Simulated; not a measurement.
```xyz
28
Lattice="3.0078 0.0000 0.0000 0.0000 4.2536 0.0000 0.0000 0.0000 22.1848" Properties=species:S:1:pos:R:3 pbc="T T T"
Ga     0.0000     0.0000     0.1176
N      0.0000     2.1268     0.0178
Ga     1.5039     2.1268     1.5564
N      1.5039     0.0000     1.5767
Ga     0.0000     0.0000     3.1067
N      0.0000     2.1268     3.0791
Ga     1.5039     2.1268     4.6076
N      1.5039     0.0000     4.6076
Ga     0.0000     0.0000     6.1086
N      0.0000     2.1268     6.1362
Ga     1.5039     2.1268     7.6589
N      1.5039     0.0000     7.6385
Ga     0.0000     0.0000     9.0977
N      0.0000     2.1268     9.1974
Nb     1.5039     2.1268    10.9363
N      1.5039     0.0000    10.6216
Nb     0.0000     0.0000    12.2962
N      0.0000     2.1268    12.5711
Nb     1.5039     2.1268    14.1641
N      1.5039     0.0000    13.9890
Nb     0.0000     0.0000    15.7000
N      0.0000     2.1268    15.7000
Nb     1.5039     2.1268    17.2360
N      1.5039     0.0000    17.4111
Nb     0.0000     0.0000    19.1039
N      0.0000     2.1268    18.8290
Nb     1.5039     2.1268    20.4638
N      1.5039     0.0000    20.7785
```

Computed with PBE (plane waves to 420 eV, PAW). Spin–orbit coupling is left out; the runs are not spin-polarised. Its k-point mesh 12×9×2, Fermi–Dirac width 0.05 eV.

This cell holds two materials in layers. Name them, and give its band alignment.

A (110) superlattice of 7 layers of GaN and 7 of NbN (both in the rock salt type), in-plane lattice that of MgO; the cell holds Ga7N14Nb7 (GaN and NbN held in this type, which need not be the stable form). NbN is a metal, and barriers are from its Fermi level to the edges of the other layer, taken from strained bulk GaN. A negative electron barrier means that the Fermi level lies above GaN's conduction edge: electrons spill into the GaN layer, so the two values are a nominal alignment and not true Schottky barriers. PBE's gap for GaN, which is too small, favours this.
| Item | Value |
|---|---|
| strain of bulk GaN held on this lattice, in plane and along the normal | -0.34 %, then +0.15 % |
| strain of bulk NbN held on this lattice, in plane and along the normal | -3.80 %, then +4.32 % |
| hole barrier (PBE) | 1.48 eV |
| electron barrier (PBE) | -1.08 eV |
